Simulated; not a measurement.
# Input and output of a self-consistent single point for Na2S (Fm-3m, 3 atoms in the cell) (unnamed code)

Method of the run: PBE (plane waves, PAW; the unnamed code).

Input:

Unnamed-code input:
```yaml
# Na2S
crystal:
  lattice:
    - [0.000000, 3.260190, 3.260190]
    - [3.260190, 0.000000, 3.260190]
    - [3.260190, 3.260190, 0.000000]
  atoms:
    - { symbol: Na, position: [0.250000, 0.250000, 0.250000] }
    - { symbol: Na, position: [0.750000, 0.750000, 0.750000] }
    - { symbol: S, position: [0.000000, 0.000000, 0.000000] }
basis:
  ecutwfc: 420.0
kpoints:
  mp_grid: { grid: [7, 7, 7] }
hamiltonian:
  xc: pbe
  pseudopotentials: { kind: paw }
scf:
  occupations: { method: fermi_dirac, width: 0.02 }
output:
  forces: true
  eigenvalues: true
  stress: true
```

The program printed (abridged):

```
WARN dft: RAYON_NUM_THREADS=1 ignored (pool sized by the plan → 1); use --threads N
Pseudopotentials: kind: paw
Pseudopotential: Na, paw, valence charge 9
Pseudopotential: S, paw, valence charge 6
Crystal: 3 atoms, lattice volume = 69.304 Å³
Basis set: ecut = 420 eV, 1363 PW (Γ), exchange–correlation on 64×64×64 points (8 copies of the dense FFT grid, shifted against one another)
Bands: 16, of which v1, the nominal top of the filled ones, is band 12 counted from 1 (11 counted from 0)
Symmetry: 48 space group operations
Space group: Fm-3m (ITA 225), of the structure as read, at distance tolerance 4.1e-5 Å
k-points: 20 of 343
Initial density: superposition of atomic densities (neutral atoms: chi_scale 0, normalization atom), corrected by the library's trained network
Initial wavefunctions: pseudopotential atomic-orbital guess
Eigensolver: davidson
Functional: x = pbe(κ = 0.804, μ = 0.2195149727645171), c = pbe(β = 0.06672455060314922)
SCF iter   1: F=—  HF=-3878.140908 eV  |F-HF|=—  |Δ(HF+E_count)|=         —  Δρ=3.30e-4  dr2=1.12e-4  ethr=1.77e-3  ⟨swp⟩=5.9  Hψ=1525  notcnv=0
all-band conjugate gradients solve this SCF's bands
preconditioner: auto → none
SCF iter   2: F=—  HF=-3878.140160 eV  |F-HF|=—  |Δ(HF+E_count)|=   7.48e-4  Δρ=6.25e-4  dr2=6.36e-4  ethr=4.68e-7  ⟨swp⟩=3.0  Hψ=810  notcnv=0
SCF iter   3: F=—  HF=-3878.139992 eV  |F-HF|=—  |Δ(HF+E_count)|=   1.68e-4  Δρ=1.45e-4  dr2=1.17e-5  ethr=4.68e-7  ⟨swp⟩=2.2  Hψ=404  notcnv=0
SCF iter   4: F=—  HF=-3878.139928 eV  |F-HF|=—  |Δ(HF+E_count)|=   6.35e-5  Δρ=6.09e-5  dr2=3.62e-6  ethr=4.86e-8  ⟨swp⟩=3.0  Hψ=520  notcnv=0
SCF iter   5: F=—  HF=-3878.139934 eV  |F-HF|=—  |Δ(HF+E_count)|=   5.51e-6  Δρ=7.46e-5  dr2=8.08e-6  ethr=1.51e-8  ⟨swp⟩=2.0  Hψ=400  notcnv=0
SCF iter   6: F=—  HF=-3878.139932 eV  |F-HF|=—  |Δ(HF+E_count)|=   1.85e-6  Δρ=3.94e-5  dr2=2.23e-6  ethr=1.51e-8  ⟨swp⟩=2.0  Hψ=376  notcnv=0
SCF iter   7: F=—  HF=-3878.139931 eV  |F-HF|=—  |Δ(HF+E_count)|=   6.08e-7  Δρ=1.46e-5  dr2=3.10e-7  ethr=9.30e-9  ⟨swp⟩=2.0  Hψ=367  notcnv=0
SCF iter   8: F=-3878.139931 eV  HF=-3878.139931 eV  |F-HF|=2.35e-8  |Δ(HF+E_count)|=   8.36e-8  Δρ=4.55e-6  dr2=3.04e-8  ethr=4.17e-10  ⟨swp⟩=2.6  Hψ=1040  notcnv=0
SCF 1 converged in 8 iterations: F = -3878.139931 eV  dr2 = 3.04e-8
SCF converged after 8 iterations
Free energy (F): -3878.139931 eV
Harris-Foulkes:  -3878.139931 eV  (|F-HF|=2.35e-8)
Internal energy: -3878.139931 eV  (E = F + TS)
E sigma→0 (E₀):  -3878.139931 eV
Fermi energy:    3.375402 eV
--- Per-component energies (eV) ---
  E_band       = -441.146230
  E_kinetic    = 349.770123
  E_local      = -2814.169555  (includes V_loc(G=0)·N_el)
  E_nonlocal   = 258.740040
  E_hartree    = 1019.192992
  E_xc         = -176.546642
  E_vxc        = -189.529533  (∫ρ·V_xc dr)
  E_paw        = -1126.528063  (= ΣΔE_a)
  E_vpaw       = -84.341664  (= ΣTr[D̂ρ^β])
  E_aug_tail   = -0.000046  (compensation charges beyond the density's cutoff)
  E_ewald      = -1388.598780
  E_smearing   = -0.000000  (= −TS)
  E_closure    = -0.000000  (closes the sum)
  Σ components = -3878.139931   (vs F -3878.139931, Δ=0.00e0)
--- Forces (eV/Å), atoms counted from 1 ---
  atom   1  Na     0.00000000     0.00000000    -0.00000000
   [... zero for the other atoms too ...]
  max |Σ_I F_I| component: 1.39e-17 eV/Å
--- Stress (GPa, compression-positive) ---
        0.644217      -0.000000      -0.000000
        0.000000       0.644217      -0.000000
       -0.000000       0.000000       0.644217
  P = ⅓ Tr σ = 0.6442 GPa (6.442 kbar)
  The stress holds the Pulay correction. Without it, at fixed plane waves, as pw.x and ABINIT print it: P = 0.6409 GPa
--- Band table (eV; the first three rows and the last of 20) ---
  k-point 0: bands = ["-48.1883", "-48.1761", "-20.1343", "-20.1343", "-20.1343", "-20.0791", "-20.0791", "-20.0791", "-8.0594", "2.0917", "2.0917", "2.0917", "4.6107", "9.8463", "9.8463", "9.8463"]
  k-point 1: bands = ["-48.1877", "-48.1767", "-20.1326", "-20.1317", "-20.1317", "-20.0833", "-20.0820", "-20.0820", "-8.0143", "1.6285", "2.0654", "2.0654", "5.2090", "9.5681", "9.9498", "9.9498"]
  k-point 2: bands = ["-48.1860", "-48.1783", "-20.1274", "-20.1245", "-20.1245", "-20.0939", "-20.0901", "-20.0901", "-7.9101", "0.9228", "2.0086", "2.0086", "6.2043", "9.0402", "9.6462", "9.6462"]
  k-point 19: bands = ["-48.1823", "-48.1818", "-20.1555", "-20.1472", "-20.1177", "-20.1002", "-20.0727", "-20.0679", "-7.7377", "0.9937", "1.0724", "1.6280", "6.9306", "8.7394", "9.6149", "9.9136"]
```

The run converged in 8 iterations.

The starting cell has typed, rounded lattice constants, without a prior relaxation at this level. Its lattice was rescaled by up to half a per cent. The unnamed code's pressure includes its estimate of the finite-basis (Pulay) stress.
